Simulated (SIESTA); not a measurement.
Convergence study of shifted k-point meshes for BN (P3m1, 4 atoms in the cell)

```yaml
crystal:
  lattice:
    - [1.24574, -2.15768, 0.00000]
    - [1.24574, 2.15768, 0.00000]
    - [0.00000, 0.00000, 6.62670]
  atoms:
    - { symbol: B, position: [0.33333, 0.66667, 0.25755] }
    - { symbol: B, position: [0.66667, 0.33333, 0.75000] }
    - { symbol: N, position: [0.66667, 0.33333, 0.25000] }
    - { symbol: N, position: [0.33333, 0.66667, 0.75000] }
```

Method of the run: GGA PBE, numerical atomic orbitals DZP, PseudoDojo PBE standard norm-conserving potentials (rewritten from UPF to PSML) (SIESTA).

Base settings: XC.functional = GGA; XC.authors = PBE; potentials = PseudoDojo PBE standard; PAO.BasisSize = DZP; PAO.EnergyShift = 0.005 Ry; MeshCutoff = 300 Ry; kgrid.MonkhorstPack = 5 5 2; OccupationFunction = FD; ElectronicTemperature = 116.05 K; MaxSCFIterations = 150.

Only quantities that move along the ladder and can be compared are tabulated.

Core times come from one kind of shared machine, to one figure; runs under 30 s give none.

The starting cell has typed, rounded lattice constants, without a prior relaxation at this level. Its lattice was rescaled by up to half a per cent. One atom was moved a little off its site on purpose. Values carry the incompleteness of an atom-centred basis. In the base run, with a pressure of about 11 GPa the cell is away from its equilibrium volume at this level. A gap is left out here, as mesh or smearing make it unsure.

```tsv
kgrid.MonkhorstPack	free energy less the last step's (meV/atom)	pressure (GPa)	largest difference of a force vector from the last step's (eV/Å)	core time / last (rough)
3 3 1 shifted by 0.5 0.5 0.5	-41.10	9.38	0.538	–
4 4 2 shifted by 0.5 0.5 0.5	-4.06	10.49	0.062	–
5 5 2 shifted by 0.5 0.5 0.5	-1.63	10.50	0.006	0.06
6 6 2 shifted by 0.5 0.5 0.5	-0.29	10.50	0.009	0.06
7 7 3 shifted by 0.5 0.5 0.5	-0.03	10.51	0.000	0.05
9 9 3 shifted by 0.5 0.5 0.5	0.02	10.51	0.000	0.05
11 11 4 shifted by 0.5 0.5 0.5	0.01	10.51	0.000	0.10
13 13 5 shifted by 0.5 0.5 0.5	0.00	10.51	0.000	0.1
16 16 6 shifted by 0.5 0.5 0.5	0.00	10.51	0.000	0.2
20 20 7 shifted by 0.5 0.5 0.5	0.00	10.51	0.000	0.3
24 24 8 shifted by 0.5 0.5 0.5	0.00	10.51	0.000	0.5
27 27 9 shifted by 0.5 0.5 0.5	0.00	10.51	0.000	0.6
33 33 11 shifted by 0.5 0.5 0.5	0.00	10.51	0.000	1
```

Coarsest kgrid.MonkhorstPack that holds the pressure within 1 GPa of the last step, with all finer ones: 4 4 2 shifted by 0.5 0.5 0.5; the step before is off by 1.1 GPa.

Coarsest kgrid.MonkhorstPack that holds the free energy within 1 meV/atom of the last step, with all finer ones: 6 6 2 shifted by 0.5 0.5 0.5, at about 0.06 of the last step's time; the step before is off by 1.6 meV/atom.

Coarsest kgrid.MonkhorstPack that holds the forces within 0.01 eV/Å of the last step, with all finer ones: 5 5 2 shifted by 0.5 0.5 0.5, at about 0.06 of the last step's time; the step before is off by 0.062 eV/Å.
